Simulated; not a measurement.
The parent structure is LiF in the rock salt structure (space group Fm-3m, No. 225; a = 4.0679 Å). Axes: x, y, z lie along the cube axes.

Computed with DFT with PBE, PAW potentials and a 420 eV plane-wave cutoff, without spin-orbit coupling.

For the base:

| Item | Value |
|---|---|
| Band gap | 8.83 eV |
| Smallest direct gap | 8.83 eV |

Modification: a free-standing slab of 1 layer (2 atoms, 2 a layer) is cut normal to the z axis, with 15 Å of vacuum and the in-plane cell held at bulk; forces were under the threshold from the start, so the atoms kept their bulk positions.

Task: Estimate the effect on the band gap.

Result: The band gap falls by 2.73 eV to 6.10 eV.

Task: What happens to the smallest direct gap?

Result: The smallest direct gap shrinks by 2.45 eV, from 8.83 eV to 6.38 eV.

Task: Predict the new gap character.

Result: The gap character is indirect, X → Γ.

Whether these cells are dynamically stable was not tested. Labels are those of the standard path for the cell's own space group.
